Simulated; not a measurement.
LaAlO3, response to strain

The reference is LaAlO$_{3}$ (space group R-3c, No. 167; a = 5.353 Å, c = 13.048 Å (hexagonal axes)).

Strains are applied to the cell and any free atomic positions relax.

Computed with PBEsol (PAW, spin-orbit coupling left out), earlier PAW set.

Computed cases, in order: isotropic strain −3.97 %; the unstrained base; isotropic strain +0.34 %; isotropic strain +1.09 %.

Problem. Between which two neighbouring cases does the gap turn between direct and indirect?

Solution. Between isotropic strain −3.97 % (3.59 eV, direct at Γ) and the unstrained base (3.94 eV, indirect, F → Γ). The whole series: isotropic strain −3.97 %: 3.59 eV, direct at Γ; the unstrained base: 3.94 eV, indirect, F → Γ; isotropic strain +0.34 %: 3.95 eV, indirect, F → Γ; isotropic strain +1.09 %: 3.98 eV, indirect, F → Γ.

Whether these cells are dynamically stable was not tested.
